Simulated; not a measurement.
**Generalised stacking-fault line: Nb (bcc), {110} plane, cut in the gap of 2.34 Å, slip along 1/2<111>**

These are PBE (plane waves to 420 eV, PAW) values and carry that method's errors.

One fault in a tilted periodic cell of 6 layers (14.048 Å high, held); atoms relax along the normal alone, which with the held height raises the peaks somewhat. Slip vector 2.868 Å long. k-points: Γ-centred 12×9×3 mesh; occupations: Fermi-Dirac, 0.10 eV; spin polarisation not allowed. Spin-orbit coupling is left out.

```
fraction of slip | γ (mJ/m²)
    0.000 |  0
    0.083 | ### 70
    0.167 | ########## 230
    0.250 | ################## 412
    0.333 | ######################### 564
    0.417 | ############################# 655
    0.500 | ############################## 682
    0.583 | ############################# 655
    0.667 | ######################### 566
    0.750 | ################## 416
    0.833 | ########## 235
    0.917 | ### 77
```

The highest fault energy on the line is 682 mJ/m² at 0.50 of the slip, the inner minima (faults that can rest on this line) is none on the points computed and the steepest rise (ideal shear stress of rigid slip, from neighbouring points) comes out as 7.6 GPa. The pressure of the held cell at the peak is 1.26 GPa.
